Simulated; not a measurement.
System: CsCl-type ZrRu. Method: PBE (plane waves, PAW).

Run with plane-wave cutoff 500 eV, no spin polarisation, scalar-relativistic PAW data made under PBE.

Computed at the level's own relaxed cell.

Question: Estimate the volume per atom and equilibrium lattice constant a that the calculation returns.

Answer: 
- volume per atom: 17.48 Å³/atom
- equilibrium lattice constant a: 3.270 Å

The program is a first-principles code.
